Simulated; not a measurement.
**Migration barriers: La-vacancy pair in MoN (P-6m2), neutral cell**

Consider La-vacancy pair (La on one host Mo site, one Mo site vacant) in MoN (P-6m2), neutral cell. Level of theory: PBE, PAW (plane waves to 420 eV).

Cell of 54 host sites held at the relaxed PBE lattice; a 2×2×2 k-point mesh shifted by half a step along c; Fermi-Dirac width 0.10 eV, spin-restricted; finite-size errors left in. Static, classical nuclei. Spin-orbit coupling is left out. The host's phase is taken as given; its stability against other phases was not computed. Forms of the defect that were not tried may lie lower.

Barriers: single points on a 4×4×4 k-point mesh shifted by half a step along c at the bands' geometries (they differ from the bands' own by up to 0.10 eV, and are uncertain by about as much).

```
Route                                                                                         Start site over the lowest site run (eV)  Hop (Å)  Forward barrier (eV)  Backward barrier (eV)     Neighbours at the start  Neighbours at the saddle                        Saddle order  Forward, on the band's own sampling (eV)
--------------------------------------------------------------------------------------------  ----------------------------------------  -------  --------------------  ---------------------  --------------------------  ------------------------  ----------------------------------  ----------------------------------------
La and the vacancy change places (La-vacancy distance between ideal sites 2.85 Å throughout)                                      0.00     2.19                  0.93                   0.93  3 N at 2.28, 3 N at 2.52 Å             3 N at 2.15 Å  not checked, on a symmetry element                                      1.03
```

Paths come from nudged elastic bands with a climbing image.  A band can be held on a symmetry element, so unchecked saddle points there may be too high.
